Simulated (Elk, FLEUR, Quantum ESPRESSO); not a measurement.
One structure in several programs: ErSi₂Os₂ (I4/mmm, 5 atoms in the cell)

Self-consistent single point.

```yaml
crystal:
  lattice:
    - [-2.07249, 2.07249, 4.73835]
    - [2.07249, -2.07249, 4.73835]
    - [2.07249, 2.07249, -4.73835]
  atoms:
    - { symbol: Er, position: [0.00000, 0.00000, 0.00000], spin: 3.0 }
    - { symbol: Si, position: [0.62882, 0.62882, 0.00000] }
    - { symbol: Si, position: [0.37118, 0.37118, 0.00000] }
    - { symbol: Os, position: [0.75000, 0.25000, 0.50000] }
    - { symbol: Os, position: [0.25000, 0.75000, 0.50000] }
```
(The spins are starting values, not results.)

All programs got the same cell, k-point mesh and kind of occupations, and all started spin-polarised on Er, though not alike: from 3 μB in Quantum ESPRESSO, 2 μB in FLEUR and a fading local field in Elk (in Elk's words: spinpol = true; swidth = 0.00734986 Ha); potentials, basis and cutoffs are each program's usual ones.

```
code                                                                                        model  largest force (eV/Å)  size of the net moment (μB/atom)         cutoff
----------------  -------------------------------------------------------------------------------  --------------------  --------------------------------  -------------
Elk               PBEsol, all-electron FP-LAPW, Elk's shipped species files, default APW+lo basis                     –                              0.52       rgkmax 7
FLEUR                             PBEsol, all-electron FLAPW (FLEUR), scalar-relativistic valence                 0.192                              0.52  Kmax 4 1/bohr
Quantum ESPRESSO                             PBEsol, SSSP 1.1.2 efficiency (PBE) pseudopotentials                 0.210                              0.54          50 Ry
```

A dash marks a value that a program does not give, or that is left out as unsure.

The spread over the programs that give each value: largest force within 0.018 eV/Å; size of the net moment within 0.02 μB/atom.

The starting cell comes from a database of computed structures (which also holds hypothetical and non-ambient phases and stackings), without a prior relaxation at this level. Its lattice was rescaled by a random factor within 2.5 % of one. On Elk's run: Spin-orbit coupling is off. With one magnetic atom in the cell only a parallel order is possible. With U or open f shells several self-consistent states can exist. The f electrons are in the valence without U or exact exchange, which can misplace them near the Fermi level. Spin-orbit terms, which matter for f shells, are left out. Values depend on the basis (sphere radii, cutoffs, local orbitals), which need not be converged.

### Question
Why do the programs differ, and what cannot be compared?

### Answer
Differences of this kind can come from the potentials, where these differ, and from what each basis and cutoff leave unconverged. The valence holds different numbers of electrons (FLEUR 58, Quantum ESPRESSO 62). The zero of total energies and Fermi levels follows the potentials and each program's conventions, so they are not compared here. Elk and FLEUR treat all electrons, but the usual bases taken here (sphere radii, linearisation, local orbitals, empty states) were not tested for convergence, so the values are no reference for the others. Site moments depend on each program's spheres or projections; the total moment of the cell does not.

Left out of this page: unnamed code (with a known weakness of the program).
